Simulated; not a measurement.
# A computed series for Ir: thickness series

Base system: Ir in the fcc (Cu type) structure (space group Fm-3m, No. 225).

```
Ir
1.0
    0.00000     1.93542     1.93542
    1.93542     0.00000     1.93542
    1.93542     1.93542     0.00000
Ir
1
Direct
  0.00000   0.00000   0.00000
```

Cartesian axes are those of the cell as printed.

Free-standing slabs (1 atom(s) a layer) normal to [111] with 15 Å of vacuum; in-plane cell held at bulk.

Method: PBE (PAW, no spin-orbit coupling).

Notes on the quantities. layer's space group: with vacuum; excess energy per area of both faces: slab less bulk energy over the cell's area: twice a surface energy; uncertain by up to 0.2 J/m².

```json
[
 {"case": "base", "layer's space group": "–", "thickness between the outermost nuclei": "–", "excess energy per area of both faces": "–", "shortest interatomic distance": "2.737 Å"},
 {"case": "1 layer", "layer's space group": "P6/mmm (No. 191)", "thickness between the outermost nuclei": "–", "excess energy per area of both faces": "–", "shortest interatomic distance": "2.737 Å"},
 {"case": "2 layers", "layer's space group": "P-3m1 (No. 164)", "thickness between the outermost nuclei": "2.15 Å", "excess energy per area of both faces": "4.69 J/m²", "shortest interatomic distance": "2.665 Å"},
 {"case": "3 layers", "layer's space group": "P-3m1 (No. 164)", "thickness between the outermost nuclei": "4.34 Å", "excess energy per area of both faces": "4.6 J/m²", "shortest interatomic distance": "2.685 Å"},
 {"case": "4 layers", "layer's space group": "P-3m1 (No. 164)", "thickness between the outermost nuclei": "6.59 Å", "excess energy per area of both faces": "4.6 J/m²", "shortest interatomic distance": "2.704 Å"},
 {"case": "5 layers", "layer's space group": "P-3m1 (No. 164)", "thickness between the outermost nuclei": "8.84 Å", "excess energy per area of both faces": "4.7 J/m²", "shortest interatomic distance": "2.700 Å"},
 {"case": "6 layers", "layer's space group": "P-3m1 (No. 164)", "thickness between the outermost nuclei": "11.07 Å", "excess energy per area of both faces": "4.7 J/m²", "shortest interatomic distance": "2.699 Å"},
 {"case": "7 layers", "layer's space group": "P-3m1 (No. 164)", "thickness between the outermost nuclei": "13.30 Å", "excess energy per area of both faces": "4.6 J/m²", "shortest interatomic distance": "___"}
]
```

Problem. Fill in the withheld entries from the trend.

Solution. 
- 7 layers, shortest interatomic distance: 2.698 Å

The excess energy carries the mismatch between the slab's and the bulk's meshes. Stability against distortions was not tested. All final runs are without spin polarisation.
